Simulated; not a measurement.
**Se, response to strain**

Take Se (space group P3_121, No. 152; a = 4.5057 Å, c = 4.9913 Å; made of chains) as the base. Axes: x lies along a and z along c of the hexagonal cell.

Strains are applied to the cell and any free atomic positions relax; under biaxial strain the out-of-plane vector relaxes too; under stress the whole cell relaxes.

The values are results of r2SCAN, no spin-orbit coupling, not measurements.

Notes on the quantities. pressure: mean of the normal stresses, compression positive.

```csv
variant,electron mass,volume per atom,pressure,band gap
base,"0.18 mₑ along c, 0.43 mₑ across (at H)",29.25 Å³,0.00 GPa,1.33 eV
"biaxial strain +0.93 %, plane normal [001], relaxed out of plane","0.19 mₑ out of plane, 0.46 mₑ in plane (at H)",29.71 Å³,-0.08 GPa,1.39 eV
"biaxial strain +3.40 %, plane normal [001], relaxed out of plane","0.21 mₑ out of plane, 0.57 mₑ in plane (at H)",30.98 Å³,-0.25 GPa,1.54 eV
isotropic strain −1.55 %,"0.18 mₑ along c, 0.39 mₑ across (at H)",27.91 Å³,0.98 GPa,1.40 eV
isotropic strain −0.33 %,"0.18 mₑ along c, 0.42 mₑ across (at H)",28.96 Å³,0.19 GPa,1.34 eV
isotropic strain +2.86 %,"0.17 mₑ along c, 0.51 mₑ across (at H)",31.83 Å³,-1.34 GPa,1.15 eV
isotropic strain +4.95 %,"0.17 mₑ along c, 0.58 mₑ across (at H)",33.81 Å³,-2.01 GPa,1.00 eV
uniaxial strain ε_zz = +1.90 %,"0.16 mₑ along z, 0.41 mₑ across (at H)",29.81 Å³,-0.66 GPa,1.16 eV
"uniaxial stress, 0.5 GPa tension along z","0.16 mₑ along z, 0.40 mₑ across (at H)",29.14 Å³,–,1.23 eV
```

Effective masses come from finite differences of ±0.01 Å⁻¹. Beyond what the load breaks, stability against distortions was not tested. No dispersion term is included, though the crystal is made of layers, chains or molecules, so its spacings can come out too wide. Labels are those of the standard path for the cell's own space group.
